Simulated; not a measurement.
## PBE against PBEsol: hypothetical anti-CdI2 type W2N, uniaxial strain ε_yy = +0.65 %

Base system: W2N in the anti-CdI2 type structure (space group P-3m1, No. 164; a = 2.824 Å, c = 5.366 Å; a hypothetical phase, not in the database extracts checked; relaxed with 0.1 eV smearing). Axes: x lies along a and z along c of the hexagonal cell.

(Cell as relaxed with PBE.)

Levels (PAW): PBE (420 eV, no spin-orbit coupling); PBEsol (420 eV, scalar-relativistic without spin-orbit coupling).

Each level relaxes its own structure.

| base | PBE | PBEsol |
|---|---|---|
| volume per atom | 12.36 Å³ | 12.02 Å³ |
| lattice parameter a | 2.824 Å | 2.803 Å |
| band gap | zero | zero |

Perturbation: the cell is stretched by 0.65 % along y with no lateral relaxation; the atoms relax in the strained cell.

```json
[
 {"quantity": "largest internal atomic displacement", "PBE": "0.047 Å", "PBEsol": "___"},
 {"quantity": "shortest interatomic distance", "PBE": "2.152 Å", "PBEsol": "___"},
 {"quantity": "pressure (mean of the normal stresses, compression positive)", "PBE": "-2.0 GPa", "PBEsol": "___"},
 {"quantity": "energy relative to the base (free energy F)", "PBE": "-0.1 meV/atom", "PBEsol": "___"}
]
```

**Question.** Given the PBE results, estimate those of PBEsol.

**Answer.** 
- largest internal atomic displacement, PBEsol: 0.037 Å
- shortest interatomic distance, PBEsol: 2.137 Å
- pressure (mean of the normal stresses, compression positive), PBEsol: -2.2 GPa
- energy relative to the base (free energy F), PBEsol: +0.2 meV/atom

PBE's largest internal atomic displacement lies 0.010 Å above PBEsol's; PBE's shortest interatomic distance lies 0.015 Å above PBEsol's (0.7 %); PBE's pressure lies 0.2 GPa above PBEsol's. Neither level is exact; PBEsol is the comparison here, not a measurement.

With PBE the stretched cell comes out slightly below the base in energy, which a true minimum would not allow: the base was relaxed within its P-3m1 symmetry and appears to be unstable to this distortion at that level. No phonon test of stability was made. All final runs are without spin polarisation. An odd electron count without spin: W2N.
